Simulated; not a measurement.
Defect migration in TiO2 (Pbcn): O vacancy, charge state +2. Computed with PBE, PAW (plane waves to 420 eV).

Settings: 96 host sites, the relaxed PBE lattice, the Γ point alone, smearing 0.01 eV, spin-restricted, no image-charge correction. Energies are static. The charge state is imposed; whether it is stable for some Fermi level was not computed. Forms of the defect that were not tried may lie lower.

Barriers: single points on a 2×2×2 k-point mesh shifted by half a step at the bands' geometries.

The step: a nearby O atom hops onto the vacant site; the atom moves 2.43 Å along (0.43, 0.22, 0.16) of the unit cell; the moving atom starts with neighbours Ti at 1.94, Ti at 1.97, Ti at 2.08 Å and ends with Ti at 1.94, Ti at 1.97, Ti at 2.08 Å.

Problem. What migration barrier of this step does PBE, PAW give?

Solution. 0.45 eV, the same both ways. At the saddle the moving atom has neighbours 2 Ti at 1.81 Å. The saddle point's order was not checked, and it lies on a symmetry element of the cell, where a band can be held.
